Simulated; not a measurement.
Cell and atoms of liquid or glassy (it is in mid-quench) La₁₂Al₁₂O₃₆: The frame is taken from the quench, at a set temperature of 2030 K (mean kinetic temperature of the ramp that ends there 2172 K), run with the CHGNet potential and a short-range wall. O atoms were pushed apart under 1.9 Å during the dynamics, to hinder bonds among them. The volume is set by the preparation, not predicted. It is a model cell: composition and starting density were chosen by hand, and all elements were melted together. The stretch lasted under a few ps.

```xyz
60
Lattice="9.2086 0.0000 0.0000 0.0000 9.2086 0.0000 0.0000 0.0000 9.2086" Properties=species:S:1:pos:R:3 pbc="T T T"
La     3.4878     0.8405     2.5653
La     5.3204     5.9434     5.9447
La     8.7679     8.4837     1.0255
La     5.4772     7.1548     2.7134
La     7.7816     3.1753     6.6954
La     2.5735     8.8696     8.3761
La     4.0440     5.6093     9.1618
La     5.9967     2.3865     0.0943
La     8.7724     5.3441     4.1566
La     1.1441     2.8531     0.5999
La     2.3118     7.8768     4.9464
La     7.8284     8.9931     5.9006
Al     7.3134     5.5544     0.5270
Al     0.2424     2.2882     3.7349
Al     6.2752     8.4118     8.7130
Al     1.7762     1.8578     6.0416
Al     4.0637     3.1667     7.1883
Al     1.5125     4.5666     6.0981
Al     6.6462     0.7737     3.4299
Al     5.8427     3.5287     3.1031
Al     1.9098     6.7064     1.7440
Al     2.8388     4.5288     3.3510
Al     0.4831     6.4056     7.8255
Al     4.9123     0.6447     6.0569
O      5.3407     4.3567     7.5979
O      1.0522     0.8188     4.4618
O      7.1096     8.6328     2.7043
O      1.6381     4.5535     8.0399
O      3.6673     3.0317     8.9900
O      0.6661     8.0507     6.7716
O      5.6156     8.3433     6.9385
O      4.0701     3.0114     3.3166
O      4.9924     0.1289     0.2616
O      9.0716     5.3717     6.3149
O      2.6060     5.1049     1.7958
O      1.9492     5.6778     4.5597
O      1.6134     0.7341     0.8757
O      0.9068     7.5788     2.8624
O      1.2699     3.4603     2.8546
O      6.0701     6.9193     0.2342
O      7.9253     4.2895     8.5265
O      8.4120     6.2168     1.5229
O      3.2063     0.7260     6.2979
O      2.6816     3.3834     6.0520
O      6.7399     4.1328     4.5395
O      4.8560     9.0971     4.4412
O      0.3768     3.2816     5.1247
O      0.4329     1.8320     7.4459
O      5.8971     4.5764     1.4396
O      5.3842     2.1428     6.6633
O      8.1546     7.2731     8.1710
O      1.3108     7.2001     0.0745
O      7.4202     1.6673     4.8210
O      4.2425     5.2759     4.1466
O      3.2070     6.7023     7.0414
O      3.4513     7.6239     1.5314
O      6.0229     1.8811     2.2398
O      8.4524     2.2039     2.3766
O      7.4752     0.4859     8.5158
O      7.3184     7.1076     5.1235
```

These are PBE, scalar-relativistic without spin-orbit coupling (plane waves to 420 eV, PAW) values and carry that method's errors. Sampling: the zone centre alone; Fermi-Dirac width 0.1 eV; no spin polarisation.

Task: What static pressure (without the ions' kinetic part) does the frame have on this sampling and cutoff?

Result: 8.01 GPa

Task: Give the DFT forces beside those of the CHGNet potential, and the mean absolute difference of the components.

Result: 
| atom | Fx | Fy | Fz | Fx CHGNet | Fy CHGNet | Fz CHGNet |
|---|---|---|---|---|---|---|
| La1 | -0.36 | 1.80 | -1.43 | -0.32 | 1.44 | -1.30 |
| La2 | 1.58 | 1.37 | 0.36 | 0.90 | 0.90 | 0.12 |
| La3 | -0.03 | 1.08 | -0.01 | 0.20 | 1.07 | 0.08 |
| La4 | 0.69 | -1.66 | -0.37 | 0.15 | -1.63 | -0.35 |
| La5 | 0.32 | 0.10 | -0.32 | 0.29 | 0.20 | -0.69 |
| La6 | 1.17 | -0.37 | -0.57 | 0.88 | -0.39 | -0.41 |
| La7 | -1.76 | -0.98 | -0.92 | -1.42 | -0.95 | -0.80 |
| La8 | 0.91 | -0.85 | -0.29 | 0.63 | -0.61 | -0.06 |
| La9 | -1.59 | 2.30 | -3.53 | -1.24 | 1.91 | -2.87 |
| La10 | -1.60 | 2.98 | -1.52 | -1.22 | 2.32 | -1.36 |
| La11 | -1.84 | -0.18 | 1.25 | -1.57 | -0.34 | 0.98 |
| La12 | 3.23 | -2.62 | 4.26 | 2.58 | -1.74 | 3.27 |
| Al13 | -1.11 | -1.54 | -3.42 | -1.46 | -1.82 | -3.13 |
| Al14 | -0.04 | -1.30 | -0.99 | -0.18 | -1.23 | -0.74 |
| Al15 | -0.04 | 1.57 | -3.82 | -0.04 | 1.61 | -3.56 |
| Al16 | -3.36 | -1.30 | -0.13 | -3.02 | -1.03 | -0.07 |
| Al17 | -0.65 | 0.33 | 1.23 | -0.74 | 0.51 | 1.24 |
| Al18 | -1.82 | 2.27 | 1.92 | -1.56 | 2.16 | 1.69 |
| Al19 | 0.64 | 5.12 | 0.99 | 0.21 | 5.32 | 1.11 |
| Al20 | -1.21 | 0.55 | -0.02 | -1.08 | 0.41 | -0.08 |
| Al21 | -0.97 | 1.01 | -0.57 | -0.65 | 0.76 | -0.62 |
| Al22 | 0.08 | -2.97 | 2.05 | 0.27 | -2.85 | 2.14 |
| Al23 | -1.20 | 0.13 | -0.87 | -0.48 | -0.34 | -0.89 |
| Al24 | 0.14 | -2.83 | 0.61 | 0.40 | -2.95 | 0.41 |
| O25 | -0.47 | 1.07 | -0.51 | -0.31 | 1.19 | -0.45 |
| O26 | 1.60 | 1.03 | 0.86 | 1.50 | 0.99 | 0.98 |
| O27 | 0.41 | -2.77 | -0.87 | 0.68 | -2.81 | -1.02 |
| O28 | -0.60 | 2.27 | -0.87 | -0.74 | 2.18 | -0.82 |
| O29 | 0.09 | -1.13 | -0.80 | 0.03 | -1.13 | -0.73 |
| O30 | 3.03 | -0.20 | -1.43 | 2.63 | -0.23 | -0.88 |
| O31 | -0.52 | 1.51 | -0.23 | -0.37 | 1.43 | -0.17 |
| O32 | -0.70 | -0.44 | -0.48 | -0.76 | -0.80 | -0.58 |
| O33 | -1.55 | 1.26 | 0.87 | -1.47 | 1.44 | 0.84 |
| O34 | 1.23 | 0.42 | 1.39 | 1.35 | 0.27 | 1.05 |
| O35 | 0.10 | 1.71 | -2.49 | -0.03 | 1.96 | -2.68 |
| O36 | -1.32 | -2.12 | 0.96 | -1.40 | -1.76 | 0.84 |
| O37 | 1.09 | -0.57 | 1.31 | 0.91 | -0.31 | 1.09 |
| O38 | 1.40 | 0.00 | 1.15 | 1.22 | -0.18 | 1.17 |
| O39 | 2.15 | 0.09 | 0.99 | 1.93 | 0.34 | 0.96 |
| O40 | -1.06 | -2.74 | 2.16 | -0.56 | -3.08 | 2.02 |
| O41 | -0.82 | 0.46 | 3.07 | -0.80 | 0.73 | 3.28 |
| O42 | 1.08 | -0.22 | 3.07 | 1.04 | -0.13 | 2.80 |
| O43 | -2.03 | 0.69 | 0.15 | -2.00 | 0.52 | 0.23 |
| O44 | 3.78 | -2.38 | -0.16 | 3.39 | -2.36 | -0.10 |
| O45 | -0.35 | 0.68 | -0.87 | -0.25 | 0.90 | -0.90 |
| O46 | 0.84 | 0.46 | -2.14 | 0.76 | 0.55 | -2.03 |
| O47 | 0.84 | 0.48 | 2.11 | 0.95 | 0.74 | 1.98 |
| O48 | 2.50 | -0.31 | -1.49 | 2.28 | -0.21 | -1.45 |
| O49 | 0.61 | 0.14 | 1.35 | 0.70 | 0.29 | 1.15 |
| O50 | 0.37 | -0.22 | 0.23 | 0.46 | -0.27 | 0.16 |
| O51 | -1.24 | -1.11 | 1.42 | -1.47 | -0.87 | 1.32 |
| O52 | 1.02 | -1.71 | 0.44 | 0.85 | -1.52 | 0.42 |
| O53 | -1.23 | -1.56 | -2.16 | -1.04 | -1.85 | -1.63 |
| O54 | 1.78 | 2.45 | -1.10 | 1.97 | 2.55 | -0.72 |
| O55 | 0.69 | 0.15 | -0.18 | 0.63 | 0.25 | -0.10 |
| O56 | 0.48 | 0.18 | 1.40 | 0.45 | -0.08 | 1.16 |
| O57 | -1.83 | -0.01 | 1.97 | -1.67 | 0.05 | 1.92 |
| O58 | -0.69 | -1.11 | -1.53 | -0.62 | -1.16 | -1.70 |
| O59 | -0.56 | 1.42 | 0.51 | -0.52 | 1.32 | 0.47 |
| O60 | -1.30 | -1.89 | -1.98 | -1.26 | -1.69 | -2.01 |
(forces in eV/Å)
Mean absolute difference 0.189 eV/Å against an r.m.s. DFT component of 1.54 eV/Å.
